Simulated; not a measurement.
# Response to strain in Mg2OsH6

Take Mg₂OsH₆ (space group Fm-3m, No. 225; a = 6.680 Å; a cell from a computed database, its experimental status unchecked) as the base. Axes: x, y, z lie along the cube axes.

Strains are applied to the cell and any free atomic positions relax; under biaxial strain the out-of-plane vector relaxes too.

Calculations: unnamed code, PBE, PAW, cutoff 420 eV, no spin-orbit coupling, earlier PAW set.

Notes on the quantities. pressure: mean of the normal stresses, compression positive.

```json
[
 {"change": "base", "volume per atom": "8.28 Å³", "space group": "Fm-3m (No. 225)", "pressure": "0.00 GPa"},
 {"change": "biaxial strain −2.58 %, plane normal [001], relaxed out of plane", "volume per atom": "7.97 Å³", "space group": "I4/mmm (No. 139)", "pressure": "3.24 GPa"},
 {"change": "isotropic strain +2.90 %", "volume per atom": "9.02 Å³", "space group": "Fm-3m (No. 225)", "pressure": "-5.64 GPa"},
 {"change": "uniaxial strain ε_zz = −5.11 %", "volume per atom": "7.86 Å³", "space group": "I4/mmm (No. 139)", "pressure": "4.56 GPa"},
 {"change": "uniaxial strain ε_zz = +0.40 %", "volume per atom": "8.31 Å³", "space group": "I4/mmm (No. 139)", "pressure": "-0.31 GPa"},
 {"change": "uniaxial strain ε_zz = +0.82 %", "volume per atom": "8.35 Å³", "space group": "I4/mmm (No. 139)", "pressure": "-0.62 GPa"},
 {"change": "tensor shear ε_xy = −0.62 %", "volume per atom": "8.28 Å³", "space group": "Immm (No. 71)", "pressure": "0.01 GPa"}
]
```

No phonon test of stability was made.
